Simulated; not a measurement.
# Effect of uniaxial strain ε_zz = +4.85 % on ZnTe

Start from ZnTe in the zinc blende structure (space group F-43m, No. 216; a = 6.1147 Å). Axes: x, y, z lie along the cube axes.

Now apply this change: uniaxial strain ε_zz = +4.85 %, all other strain components held at zero; the atoms relax in the strained cell.

Level of theory: r2SCAN, no spin-orbit coupling, earlier PAW set. Γ-centred 9×9×9 mesh, Fermi–Dirac width 0.05 eV.

- Volume per atom = 29.96 Å³ (base 28.58 Å³)
- Space group = I-4m2 (No. 119) (base F-43m (No. 216))
- Shortest interatomic distance = 2.691 Å (base 2.648 Å)
- Energy relative to the base (free energy F) = +14 meV/atom
- Pressure (mean of the normal stresses, compression positive) = -2.13 GPa (base 0.01 GPa)
- Band gap = 1.47 eV (base 1.78 eV)
- Gap character = direct at Γ (base direct at Γ)
- Electron mass (principal values) = 0.10 mₑ (at Γ) (base 0.11 mₑ (at Γ))
- Valence-band top at Γ (three highest levels, from the VBM) = 0.00, 0.00, -0.20 eV (base 0.00, 0.00, 0.00 eV)
- Valley order (the lowest conduction-band minima on the path, energy above the VBM, named in the base's zone) = Γ 1.47 eV; L along [111] 2.04 eV; a point along [010], about 0.9 Å⁻¹ from Γ 2.42 eV; a point along [001], about 0.9 Å⁻¹ from Γ 2.80 eV (base Γ 1.78 eV; L along ⟨111⟩ 2.20 eV; a point along ⟨100⟩, about 0.9 Å⁻¹ from Γ 2.55 eV)
- Stress (xx, yy, zz, yz, xz, xy; compression positive) = (-1.57, -1.57, -3.25, 0.00, 0.00, 0.00) GPa

Final structure:

```xyz
2
Lattice="0.0000 3.0573 3.2056 3.0573 0.0000 3.2056 3.0573 3.0573 0.0000" Properties=species:S:1:pos:R:3 pbc="T T T"
Te     4.5860     4.5860     4.8084
Zn     0.0000     0.0000     0.0000
```

With Te present, leaving out spin-orbit coupling can change the band edges. Effective masses come from finite differences of ±0.01 Å⁻¹. One number stands for values within 4 % of each other. Whether these cells are dynamically stable was not tested.
